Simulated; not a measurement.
## Band offsets of ZnS against AlP

Offsets in eV, ZnS less AlP, by the potential line-up in superlattices of n layers of AlP and m of ZnS; lattices are PBE's; HSE06 edges stand on the PBE line-up; where a layer carries a field, the mean of both interfaces. Materials are held in the type named, stable or not.

Methods: PBE (plane waves to 420 eV, PAW); HSE06 (plane waves to 420 eV, PAW). Geometries and values that name no level are of the first. No spin–orbit coupling; PBE gaps are too small against experiment. HSE06 ran on meshes of its own (5×3×3, 3×3×5); its edges and gaps are taken over the mesh and over extra points off it, mostly where PBE has its edges.

```tsv
type and plane	in-plane lattice	n/m	interfaces	ΔEv PBE	ΔEc PBE	ΔEv HSE06	ΔEc HSE06
(1) wurtzite (10-10)	AlP	4/4	plain	-0.54	–	-0.80	-0.33
(2) wurtzite (10-10)	ZnS	4/4	plain	-0.63	–	-0.89	-0.12
(3) wurtzite (11-20)	AlP	7/7	plain	-0.59	–	-0.85	-0.38
```
